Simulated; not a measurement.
## A self-consistent single point of a (111) slab of Cd (cut from a parent of space group no. 194; 12 atoms in the cell) with the program

Method: PBE, PAW files (plane waves).

Input:

Input:
```yaml
crystal:
  lattice:
    - [5.17648700, 0.00000000, 0.00000000]
    - [-2.58824400, 6.13086600, 0.00000000]
    - [0.00000000, 0.00000000, 17.89040000]
  atoms:
    - { symbol: Cd, position: [0.78263300, 0.23193300, 0.27947900] }
    - { symbol: Cd, position: [0.68444800, 0.70222900, 0.31957400] }
    - { symbol: Cd, position: [0.25292900, 0.17252500, 0.35966800] }
    - { symbol: Cd, position: [0.15474400, 0.64282100, 0.39976200] }
    - { symbol: Cd, position: [0.72322500, 0.11311700, 0.43985600] }
    - { symbol: Cd, position: [0.62504000, 0.58341300, 0.47995000] }
    - { symbol: Cd, position: [0.19352100, 0.05370900, 0.52005000] }
    - { symbol: Cd, position: [0.09533600, 0.52400500, 0.56014400] }
    - { symbol: Cd, position: [0.66381700, 0.99430100, 0.60023800] }
    - { symbol: Cd, position: [0.56563200, 0.46459700, 0.64033200] }
    - { symbol: Cd, position: [0.13411300, 0.93489300, 0.68042600] }
    - { symbol: Cd, position: [0.03592800, 0.40518900, 0.72052100] }
basis:
  ecutwfc: 30.9 Ry
kpoints:
  mp_grid: { grid: [5, 4, 1] }
hamiltonian:
  xc: pbe
  pseudopotentials: { paw: { folder: ./paw }, kind: paw }
efield:
  axis: 3
  dipole_correction: true
scf:
  occupations: { method: cold, width: 0.0073 Ry }
output:
  forces: true
  eigenvalues: true
```

The program printed (abridged):

```
WARN dft: RAYON_NUM_THREADS=1 ignored (pool sized by the plan → 1); use --threads N
Pseudopotentials: kind: paw
Pseudopotential: Cd, paw, valence charge 20
Crystal: 12 atoms, lattice volume = 567.776 Å³
Basis set: ecut = 420.4159175005146 eV, 11123 PW (Γ), exchange–correlation on 72×90×240 points (8 copies of the dense FFT grid, shifted against one another)
Bands: 144, of which v1, the nominal top of the filled ones, is band 120 counted from 1 (119 counted from 0)
Symmetry: 1 space group operations
k-points: 11 of 20 (time reversal used)
Initial density: superposition of atomic densities (neutral atoms: chi_scale 0, normalization atom)
Initial wavefunctions: pseudopotential atomic-orbital guess
Eigensolver: davidson
Functional: x = pbe(κ = 0.804, μ = 0.2195149727645171), c = pbe(β = 0.06672455060314922)
iter 1 solved again at ethr=8.14e-4 eV; its pass at ethr=3.10e-3 eV (dr2=1.95e0 eV) is discarded
SCF iter   1: F=—  HF=-99052.173080 eV  |F-HF|=—  |Δ(HF+E_count)|=         —  Δρ=1.60e-2  dr2=2.01e0  ethr=8.14e-4  p=0.000 e·Å  D=2.24e-13 V/Å  ΔV_dip=-0.00 eV  dr2_dipole=8.52e-14  V_vac-E_F(+/−)=3.77/3.77 eV  ⟨swp⟩=3.5  Hψ=7971  notcnv=0
all-band conjugate gradients solve this SCF's bands
efield: sawtooth ramp at fractional position 0.9500 (placed from the atoms, in the widest stretch of the axis that holds none …
preconditioner: auto → LDOS
SCF iter   2: F=—  HF=-99052.185539 eV  |F-HF|=—  |Δ(HF+E_count)|=   1.25e-2  S|Δr|=    0.00e0  Δρ=1.86e-2  dr2=1.45e0  ethr=8.14e-4  p=-0.000 e·Å  D=-6.53e-6 V/Å  ΔV_dip=0.00 eV  dr2_dipole=5.28e-8  V_vac-E_F(+/−)=3.87/3.87 eV  ⟨swp⟩=3.5  Hψ=3261  notcnv=0
SCF iter   3: F=—  HF=-99051.708584 eV  |F-HF|=—  |Δ(HF+E_count)|=   4.77e-1  S|Δr|=    0.00e0  Δρ=4.05e-3  dr2=1.00e-1  ethr=6.03e-4  p=-0.000 e·Å  D=-1.20e-5 V/Å  ΔV_dip=0.00 eV  dr2_dipole=2.95e-7  V_vac-E_F(+/−)=3.85/3.85 eV  ⟨swp⟩=2.0  Hψ=3088  [...]
SCF iter   4: F=—  HF=-99051.687927 eV  |F-HF|=—  |Δ(HF+E_count)|=   2.07e-2  S|Δr|=    0.00e0  Δρ=7.09e-4  dr2=4.84e-3  ethr=4.19e-5  p=-0.000 e·Å  D=-5.35e-6 V/Å  ΔV_dip=0.00 eV  dr2_dipole=2.58e-8  V_vac-E_F(+/−)=3.86/3.86 eV  ⟨swp⟩=2.0  Hψ=2112  [...]
SCF iter   5: F=—  HF=-99051.689307 eV  |F-HF|=—  |Δ(HF+E_count)|=   1.38e-3  S|Δr|=    0.00e0  Δρ=4.04e-4  dr2=1.15e-3  ethr=2.01e-6  p=-0.000 e·Å  D=-2.50e-6 V/Å  ΔV_dip=0.00 eV  dr2_dipole=4.70e-8  V_vac-E_F(+/−)=3.85/3.85 eV  ⟨swp⟩=2.0  Hψ=2190  [...]
SCF iter   6: F=—  HF=-99051.689035 eV  |F-HF|=—  |Δ(HF+E_count)|=   2.72e-4  S|Δr|=    0.00e0  Δρ=9.89e-5  dr2=5.65e-5  ethr=4.79e-7  p=-0.000 e·Å  D=-1.36e-6 V/Å  ΔV_dip=0.00 eV  dr2_dipole=2.83e-9  V_vac-E_F(+/−)=3.85/3.85 eV  ⟨swp⟩=2.0  Hψ=2320  [...]
SCF iter   7: F=—  HF=-99051.689010 eV  |F-HF|=—  |Δ(HF+E_count)|=   2.51e-5  S|Δr|=    0.00e0  Δρ=4.68e-5  dr2=1.82e-5  ethr=2.35e-8  p=-0.000 e·Å  D=-5.05e-7 V/Å  ΔV_dip=0.00 eV  dr2_dipole=9.55e-10  V_vac-E_F(+/−)=3.85/3.85 eV  ⟨swp⟩=2.0  Hψ=2601 [...]
SCF iter   8: F=—  HF=-99051.689010 eV  |F-HF|=—  |Δ(HF+E_count)|=   9.02e-8  S|Δr|=    0.00e0  Δρ=1.52e-5  dr2=1.22e-6  ethr=7.59e-9  p=-0.000 e·Å  D=-2.11e-7 V/Å  ΔV_dip=0.00 eV  dr2_dipole=3.86e-11  V_vac-E_F(+/−)=3.85/3.85 eV  ⟨swp⟩=2.0  Hψ=2324 [...]
SCF iter   9: F=—  HF=-99051.689010 eV  |F-HF|=—  |Δ(HF+E_count)|=   1.18e-7  S|Δr|=    0.00e0  Δρ=3.96e-6  dr2=1.05e-7  ethr=5.08e-10  p=-0.000 e·Å  D=-8.87e-8 V/Å  ΔV_dip=0.00 eV  dr2_dipole=1.63e-12  V_vac-E_F(+/−)=3.85/3.85 eV  ⟨swp⟩=2.0  [...]
SCF iter  10: F=-99051.689010 eV  HF=-99051.689010 eV  |F-HF|=5.15e-9  |Δ(HF+E_count)|=   5.61e-8  S|Δr|=    0.00e0  Δρ=1.61e-6  dr2=1.96e-8  ethr=4.17e-11  p=-0.000 e·Å  D=-3.35e-8 V/Å  ΔV_dip=0.00 eV  dr2_dipole=4.87e-13  V_vac-E_F(+/−)=3.85/3.85 [...]
WARN: efield: at this solve's end the planar-averaged density reaches 1.92e-4 e/Å³ inside the ramp window [0.8941, 0.1059] (bound 1e-5 e/Å³) …
SCF 1 converged in 10 iterations: F = -99051.689010 eV  dr2 = 1.96e-8
SCF converged after 10 iterations
Stability not checked (fill_not_monotonic)
Free energy (F): -99051.689010 eV
Harris-Foulkes:  -99051.689010 eV  (|F-HF|=5.15e-9)
Internal energy: -99051.683577 eV  (E = F + TS)
E sigma→0 (E₀):  -99051.687199 eV
Entropy (-TS):   -0.005433 eV (-0.453 meV/atom)
Fermi energy:    4.602100 eV
Step filling:    the computed levels leave a gap of 0.0211 eV = 0.2 smearing widths
Dipole field:    D = 0.000001 V/Å  (p = 0.000002 e·Å, saw-weighted, corrected)
Work function:   Φ+ = withheld (plateau slope 1.8e-2 eV/Å)   Φ− = withheld (plateau slope 1.8e-2 eV/Å)
Levels:          The Fermi level and band energies are counted from a zero that moves with the ramp; work functions are not
Vacuum region:   at the solve's end the planar-averaged density reaches 1.92e-4 e/Å³ inside the ramp window [0.8941, 0.1059] (bound 1e-5 e/Å³)
--- Per-component energies (eV) ---
  E_band       = -7095.181516
  E_kinetic    = 5289.147563
  E_local      = -169513.466161  (includes V_loc(G=0)·N_el)
  E_nonlocal   = 1420.496657
  E_hartree    = 82367.038500
  E_xc         = -1880.711379
  E_vxc        = -2355.178243  (∫ρ·V_xc dr)
  E_paw        = -49178.201245  (= ΣΔE_a)
  E_vpaw       = -6670.239966  (= ΣTr[D̂ρ^β])
  E_aug_tail   = 0.004163  (compensation charges beyond the density's cutoff)
  E_efield     = 0.000000  (sawtooth field / dipole correction)
  E_vefield    = 0.000000  (∫n·V_field dr)
  E_ewald      = 32444.008324
  E_smearing   = -0.005433  (= −TS)
  E_closure    = -0.000000  (closes the sum)
  Σ components = -99051.689010   (vs F -99051.689010, Δ=0.00e0)
--- Forces (eV/Å), atoms counted from 1 ---
  atom   1  Cd    -0.05630984     0.09860858    -0.03909456
  atom   2  Cd     0.08569044     0.08185639    -0.23967153
  atom   3  Cd    -0.01679838     0.01422187    -0.36579911
  atom   4  Cd     0.06874095     0.11407193    -0.35900728
  atom   5  Cd    -0.08295771    -0.08360648     0.15476106
  atom   6  Cd     0.07924686     0.01193200     0.08333674
  atom   7  Cd    -0.07924716    -0.01193148    -0.08333653
  atom   8  Cd     0.08295780     0.08360622    -0.15476083
  atom   9  Cd    -0.06874092    -0.11407175     0.35900713
  atom  10  Cd     0.01679808    -0.01422226     0.36579842
  atom  11  Cd    -0.08569037    -0.08185612     0.23967187
  atom  12  Cd     0.05630980    -0.09860852     0.03909405
  max |Σ_I F_I| component: 5.70e-7 eV/Å
--- Band table (eV; the first three rows and the last of 11) ---
  k-point 0: bands = ["-98.4115", "-98.4114", "-98.3875", "-98.3874", "-98.3108", "-98.3108", "-98.3082", "-98.3082", "-98.1482", "-98.1481", "-98.1084", "-98.1084", "-59.4735", "-59.4731", "-59.4577", "-59.4574", "-59.4499", "-59.4484", "-59.4480", [...]
  k-point 1: bands = ["-98.4115", "-98.4114", "-98.3875", "-98.3874", "-98.3108", "-98.3108", "-98.3082", "-98.3082", "-98.1482", "-98.1481", "-98.1084", "-98.1084", "-59.4735", "-59.4731", "-59.4577", "-59.4573", "-59.4497", "-59.4484", "-59.4477", [...]
  k-point 2: bands = ["-98.4115", "-98.4114", "-98.3874", "-98.3874", "-98.3108", "-98.3108", "-98.3082", "-98.3082", "-98.1482", "-98.1481", "-98.1084", "-98.1084", "-59.4735", "-59.4731", "-59.4577", "-59.4572", "-59.4497", "-59.4481", "-59.4478", [...]
  k-point 10: bands = ["-98.4114", "-98.4113", "-98.3875", "-98.3874", "-98.3108", "-98.3108", "-98.3082", "-98.3082", "-98.1482", "-98.1482", "-98.1084", "-98.1084", "-59.4751", "-59.4747", "-59.4588", "-59.4585", "-59.4495", "-59.4477", [...]
```

The run converged in 10 iterations.

The starting cell comes from a database of computed structures (which also holds hypothetical and non-ambient phases and stackings), without a prior relaxation at this level. The slab is cut from that crystal, and its faces are unrelaxed. Its lattice was rescaled in the plane by a random factor within 2.5 % of one.

Cost on one core of a shared machine: roughly 50 s.
